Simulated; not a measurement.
Output of an unnamed-code run (abridged):

```
WARN dft: RAYON_NUM_THREADS=1 ignored (pool sized by the plan → 1); use --threads N
Pseudopotentials: kind: paw
Pseudopotential: Be, paw, valence charge 2
Pseudopotential: Mn, paw, valence charge 15
Crystal: 4 atoms, lattice volume = 33.870 Å³
Basis set: ecut = 420 eV, 691 PW (Γ)
Bands: 17, of which v1, the nominal top of the filled ones, is band 11 counted from 1 (10 counted from 0)
Symmetry: 48 space group operations
Space group: Pm-3m (ITA 221), of the structure as read, at distance tolerance 3.2e-5 Å
Magnetic group: BNS 221.92 (UNI 1594), of the structure as read, at distance tolerance 3.2e-5 Å
k-points: 56 of 1000
PAW frozen core: Be, regenerated for the run's functional, and the local potential with it
PAW frozen core: Mn, regenerated for the run's functional, and the local potential with it
Initial density: superposition of atomic densities (chi_scale 0.1, normalization cell)
Starting moments: Σ|m| = 4 μB on 1 of 4 sites
Initial wavefunctions: pseudopotential atomic-orbital guess
Eigensolver: davidson
Functional: x = slater, c = lda
SCF iter   1: F=—  HF=-4109.854008 eV  |F-HF|=—  |Δ(HF+E_count)|=         —  Δρ=2.67e-1 (↑2.67e-1 ↓1.24e-1)  dr2=7.47e0  dr2_m=1.16e1  M=0.636 μB ∫|m|=0.793 μB  β_m=0.30  ethr=3.10e-3  ⟨swp⟩=5.0  Hψ=8735  notcnv=0
Mixer restart at iter 1: flushing history
all-band conjugate gradients solve this SCF's bands
preconditioner: auto → none
SCF iter   2: F=—  HF=-4105.670988 eV  |F-HF|=—  |Δ(HF+E_count)|=    4.18e0  Δρ=9.97e-2 (↑9.97e-2 ↓9.25e-2)  dr2=1.71e-1  dr2_m=2.83e0  M=1.158 μB ∫|m|=1.435 μB  β_m=0.40  ethr=3.10e-3  ⟨swp⟩=2.7  Hψ=4662  notcnv=0  defer=149
SCF iter   3: F=—  HF=-4106.470046 eV  |F-HF|=—  |Δ(HF+E_count)|=   7.99e-1  Δρ=8.05e-2 (↑8.05e-2 ↓3.92e-2)  dr2=7.00e-1  dr2_m=1.09e0  M=1.008 μB ∫|m|=1.256 μB  β_m=0.42  ethr=8.16e-4  ⟨swp⟩=2.8  Hψ=4517  notcnv=0  defer=166
SCF iter   4: F=—  HF=-4106.441210 eV  |F-HF|=—  |Δ(HF+E_count)|=   2.88e-2  Δρ=1.83e-2 (↑2.93e-3 ↓1.83e-2)  dr2=1.16e-1  dr2_m=2.20e-2  M=1.022 μB ∫|m|=1.306 μB  β_m=0.63  ethr=8.16e-4  ⟨swp⟩=2.7  Hψ=3522  notcnv=0  defer=166
SCF iter   5: F=—  HF=-4106.621073 eV  |F-HF|=—  |Δ(HF+E_count)|=   1.80e-1  Δρ=8.61e-3 (↑4.34e-3 ↓8.61e-3)  dr2=5.74e-2  dr2_m=1.46e-3  M=0.920 μB ∫|m|=1.167 μB  β_m=0.81  ethr=5.51e-4  ⟨swp⟩=2.3  Hψ=3334  notcnv=0  defer=157
SCF iter   6: F=—  HF=-4106.639984 eV  |F-HF|=—  |Δ(HF+E_count)|=   1.89e-2  Δρ=2.74e-3 (↑2.21e-3 ↓2.74e-3)  dr2=1.57e-4  dr2_m=1.85e-3  M=0.859 μB ∫|m|=1.069 μB  β_m=0.71  ethr=2.73e-4  ⟨swp⟩=2.4  Hψ=3299  notcnv=0  defer=159
SCF iter   7: F=—  HF=-4106.639413 eV  |F-HF|=—  |Δ(HF+E_count)|=   5.71e-4  Δρ=2.19e-3 (↑2.19e-3 ↓1.91e-4)  dr2=1.49e-3  dr2_m=4.10e-4  M=0.843 μB ∫|m|=1.046 μB  β_m=0.85  ethr=7.48e-7  ⟨swp⟩=2.0  Hψ=3337  notcnv=0  defer=159
SCF iter   8: F=—  HF=-4106.639724 eV  |F-HF|=—  |Δ(HF+E_count)|=   3.11e-4  Δρ=4.07e-4 (↑4.07e-4 ↓9.33e-5)  dr2=4.26e-5  dr2_m=1.91e-5  M=0.847 μB ∫|m|=1.049 μB  β_m=0.93  ethr=7.48e-7  ⟨swp⟩=2.0  Hψ=3009  notcnv=0  defer=159
SCF iter   9: F=—  HF=-4106.639733 eV  |F-HF|=—  |Δ(HF+E_count)|=   9.53e-6  Δρ=9.54e-5 (↑9.54e-5 ↓4.23e-5)  dr2=6.79e-6  dr2_m=2.28e-7  M=0.846 μB ∫|m|=1.047 μB  β_m=0.96  ethr=2.03e-7  ⟨swp⟩=1.5  Hψ=2188  notcnv=0  defer=159
SCF iter  10: F=—  HF=-4106.639734 eV  |F-HF|=—  |Δ(HF+E_count)|=   8.95e-7  Δρ=6.44e-6 (↑6.44e-6 ↓1.13e-6)  dr2=1.38e-8  dr2_m=3.21e-9  M=0.847 μB ∫|m|=1.047 μB  β_m=0.98  ethr=3.23e-8  ⟨swp⟩=2.3  Hψ=2488  notcnv=0  defer=159
SCF iter  11: F=-4106.639734 eV  HF=-4106.639734 eV  |F-HF|=1.89e-9  |Δ(HF+E_count)|=   2.10e-9  Δρ=1.20e-6 (↑1.20e-6 ↓1.12e-6)  dr2=1.98e-9  dr2_m=3.32e-12  M=0.847 μB ∫|m|=1.047 μB  ethr=6.59e-11  ⟨swp⟩=6.2  Hψ=7425  notcnv=0
SCF 1 converged in 11 iterations: F = -4106.639734 eV  dr2 = 1.98e-9
SCF converged after 11 iterations
Magnetization: 0.8466 μB (10.9233 up, 10.0767 down)
Absolute magnetization: 1.0474 μB (∫|ρ↑−ρ↓|, with the PAW one-centre terms)
Spin contamination: 0.0210 ħ² per cell (⟨S²⟩ above its minimum at these occupations)
Per-site moments (μB) at R_I (Å): [(-0.022670803347324034, 0.9437301041438458), (-0.02267080334732436, 0.9437301041438458), (-0.02267080334732387, 0.9437301041438458), (0.8923992535138312, 0.9437301041438458)]
Free energy (F): -4106.639734 eV
Harris-Foulkes:  -4106.639734 eV  (|F-HF|=1.89e-9)
Internal energy: -4106.629629 eV  (E = F + TS)
E sigma→0 (E₀):  -4106.634681 eV
Entropy (-TS):   -0.010106 eV (-2.526 meV/atom)
Fermi energy:    11.375695 eV
--- Per-component energies (eV) ---
  E_band       = -242.670287
  E_kinetic    = 375.083505
  E_local      = -2433.480766  (includes V_loc(G=0)·N_el)
  E_nonlocal   = 257.806856
  E_hartree    = 1036.045642
  E_xc         = -174.680475
  E_vxc        = -211.588019  (∫ρ·V_xc dr)
  E_paw        = -1407.080171  (= ΣΔE_a)
  E_vpaw       = -302.586021  (= ΣTr[D̂ρ^β])
  E_aug_tail   = -0.000012  (compensation charges beyond the density's cutoff)
  E_ewald      = -1760.799023
  E_core_change = 0.474814  (= ΣΔE_core)
  E_smearing   = -0.010106  (= −TS)
  E_closure    = 0.000000  (closes the sum)
  Σ components = -4106.639734   (vs F -4106.639734, Δ=0.00e0)
--- Forces (eV/Å), atoms counted from 1 ---
  atom   1  Be     0.00000000     0.00000000     0.00000000
   [... zero for the other atoms too ...]
  max |Σ_I F_I| component: 3.29e-31 eV/Å
--- Stress (GPa, compression-positive) ---
       -7.727569      -0.000000       0.000000
       -0.000000      -7.727569       0.000000
        0.000000       0.000000      -7.727569
  P = ⅓ Tr σ = -7.7276 GPa (-77.276 kbar)
  The stress holds the Pulay correction. Without it, at fixed plane waves, as pw.x and ABINIT print it: P = -7.7689 GPa
--- Band table (eV; the first three rows and the last of 112) ---
  k-point 0 ↑: bands = ["-67.1872", "-36.3234", "-36.3234", "-36.3234", "1.4396", "8.6848", "8.6848", "10.7868", "10.7868", "10.7868", "10.9145", "10.9145", "10.9145", "17.8782", "20.1162", "20.1162", "20.7801"]
  k-point 1 ↑: bands = ["-67.1870", "-36.3260", "-36.3232", "-36.3232", "1.5585", "8.4801", "8.6702", "10.2155", "10.2155", "10.7115", "10.7953", "11.5920", "11.5920", "18.2468", "20.0378", "20.3028", "20.6470"]
  k-point 2 ↑: bands = ["-67.1866", "-36.3329", "-36.3225", "-36.3225", "1.9117", "7.7365", "8.6321", "9.6987", "9.6987", "10.5707", "10.8175", "12.4390", "12.4390", "18.3501", "19.8873", "19.9832", "19.9832"]
  k-point 55 ↓: bands = ["-66.1898", "-35.3868", "-35.3868", "-35.3868", "7.3366", "8.5238", "8.5238", "8.5238", "8.8796", "8.8796", "8.8796", "12.2616", "12.2616", "16.1452", "16.9113", "16.9113", "16.9113"]
```

The structure:

```
CELL_PARAMETERS angstrom
      3.23548     0.00000     0.00000
      0.00000     3.23548     0.00000
      0.00000     0.00000     3.23548
ATOMIC_POSITIONS crystal
  Be 0.00000 0.50000 0.50000
  Be 0.50000 0.00000 0.50000
  Be 0.50000 0.50000 0.00000
  Mn 0.00000 0.00000 0.00000
```
Moments meant for the start (each program seeds them in its own way; μB, in the order of the atoms Be Be Be Mn): 0.0 0.0 0.0 4.0.

Q: Write an input that gives this output.

A: Other spellings and defaults could give the same log, and not every line can be read from it. The input that was run (DFT, LDA (PW92), plane waves, default PAW files made with PBE):

Unnamed-code input:
```yaml
crystal:
  lattice:
    - [3.235481, 0.000000, 0.000000]
    - [0.000000, 3.235481, 0.000000]
    - [0.000000, 0.000000, 3.235481]
  atoms:
    - { symbol: Be, position: [0.000000, 0.500000, 0.500000] }
    - { symbol: Be, position: [0.500000, 0.000000, 0.500000] }
    - { symbol: Be, position: [0.500000, 0.500000, 0.000000] }
    - { symbol: Mn, position: [0.000000, 0.000000, 0.000000], spin: 4.0 }
basis:
  ecutwfc: 420.0 eV
kpoints:
  mp_grid: { grid: [10, 10, 10] }
hamiltonian:
  xc: lda
  pseudopotentials: { kind: paw }
magnetization:
  spin_polarized: true
scf:
  occupations: { method: gaussian, width: 0.1 eV }
output:
  forces: true
  eigenvalues: true
  stress: true
```

The starting cell comes from a database of computed structures (which also holds hypothetical and non-ambient phases and stackings), without a prior relaxation at this level. Its lattice was rescaled by up to half a per cent. The moments shrank to a small part of their start, a low-spin state that need not be the lowest. With a pressure of about -8 GPa the cell is away from its equilibrium volume at this level. The unnamed code's pressure includes its estimate of the finite-basis (Pulay) stress.

The unnamed code is a program for electronic structure.
